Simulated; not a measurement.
# V$_{4}$GeS$_{8}$ (space group F-43m, No. 216; ferromagnetic; a cell from a computed database, its experimental status unchecked)

```cif
data_Ge4S32V16
_chemical_formula_sum 'V16 Ge4 S32'
_space_group_name_H-M_alt 'F-43m'
_space_group_IT_number 216
_space_group_name_Hall 'F -4 2 3'
_cell_length_a 9.51484
_cell_length_b 9.51484
_cell_length_c 9.51484
_cell_angle_alpha 90.000
_cell_angle_beta 90.000
_cell_angle_gamma 90.000
loop_
_atom_site_label
_atom_site_type_symbol
_atom_site_symmetry_multiplicity
_atom_site_Wyckoff_symbol
_atom_site_fract_x
_atom_site_fract_y
_atom_site_fract_z
_atom_site_occupancy
V1 V 16 e 0.35260 0.35260 0.35260 1
Ge1 Ge 4 d 0.75000 0.75000 0.75000 1
S1 S 16 e 0.61246 0.61246 0.61246 1
S2 S 16 e 0.11908 0.11908 0.11908 1
```
(The calculation used a cell of 13 atoms; values per cell refer to that cell.)

Method: Kohn–Sham DFT with the PBEsol functional, run with PAW and 420 eV plane waves, no SOC. k-mesh 7×7×7 (Γ-centred); smearing 0.05 eV (Fermi–Dirac).

- Volume per atom = 16.57 Å³
- Density = 4.11 g/cm³
- Band gap = zero
- Magnetic state = ferromagnetic
- Total energy = -1760.451 eV/atom (σ→0; compares only within this code and set-up)

The magnetic state is the one reached from the starting moments; the real material's order can differ, and small cells can't hold many antiferromagnetic ones. Stability against distortions was not tested. The base started in F222 and relaxed to F-43m at this level.
